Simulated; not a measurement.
System: interstitial Li in TiO2 (Pbcn) (charge state +1). All values below come from PBE, PAW (plane waves to 420 eV).

96-site cell at the relaxed PBE lattice, the Γ point alone, smearing 0.01 eV, spin-restricted, no finite-size correction. No zero-point or tunnelling terms. The charge state is imposed; whether it is stable for some Fermi level was not computed. Sites that were not tried may lie lower.

Barriers: single points on a 2×2×2 k-point mesh shifted by half a step at the bands' geometries.

A. Li moves alone to another site; the atom moves 3.60 Å along (-0.50, 0.50, 0.00) of the unit cell; the moving atom starts with neighbours 2 O at 1.95, 2 O at 1.97, 2 O at 2.01; 2 Ti at 2.49 Å and ends with 2 O at 1.95, 2 O at 1.97, 2 O at 2.01; 2 Ti at 2.49 Å; saddle order inconclusive.
B. Li moves alone to another site; the atom moves 2.77 Å along (0.00, 0.23, -0.50) of the unit cell; the moving atom starts with neighbours 2 O at 1.95, 2 O at 1.97, 2 O at 2.01; 2 Ti at 2.49 Å and ends with 2 O at 1.95, 2 O at 1.97, 2 O at 2.01; 2 Ti at 2.49 Å; saddle order first order.

Task: Rank these by forward barrier (lowest first), as PBE, PAW gives it.

Result: B (1.10 eV), A (2.14 eV)
